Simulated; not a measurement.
Worked sum: surface energy of the Cu(100) slab, the mean of its two faces

Subject: the surface energy of the Cu(100) slab, the mean of its two faces. Reaction: 9 Cu (fcc) → cell A.

A: a slab of Cu (fcc, Fm-3m) cut along (100), 9 atoms, square cell of 2.57 Å (6.6 Å²), symmetry P4/mmm, 14.4 Å thick under 16 Å of vacuum, in-plane vectors held at the crystal's; planes from bottom to top: Cu × 9; all atoms within 0.5 Å of the crystal's sites, so no reconstruction; spin state with PBE: run without spin.

Method: PAW, neutral cells at 0 K with nuclei at rest, on structures from PBE. The program runs with its default PAW set. Other levels take these structures. The lattices are those relaxed with PBE, so at other levels the solids can be strained, which adds to the spread. A dispersion term (D3(BJ), or D4 for r2SCAN) was computed beside these levels and is taken off wherever the name lacks it.

Total energies of the cells in eV, at zero smearing width. They compare only within one column; the weights balance every element.

```json
[
 {"cell": "A: Cu(100) slab", "atoms": "9", "weight": "+1", "r2SCAN": "-59679.60621", "PBE+D3(BJ)": "-59629.81579"},
 {"cell": "Cu (fcc)", "atoms": "1", "weight": "−9", "r2SCAN": "-6631.22701", "PBE+D3(BJ)": "-6625.75010"}
]
```

r2SCAN: (-59679.60621) − 9 × (-6631.22701) = 1.4368 eV; dividing by 2 × 6.588 Å² and converting at 16.022 J/m² per eV/Å² gives 1.75 J/m².

PBE+D3(BJ): (-59629.81579) − 9 × (-6625.75010) = 1.9351 eV; dividing by 2 × 6.588 Å² and converting at 16.022 J/m² per eV/Å² gives 2.35 J/m².
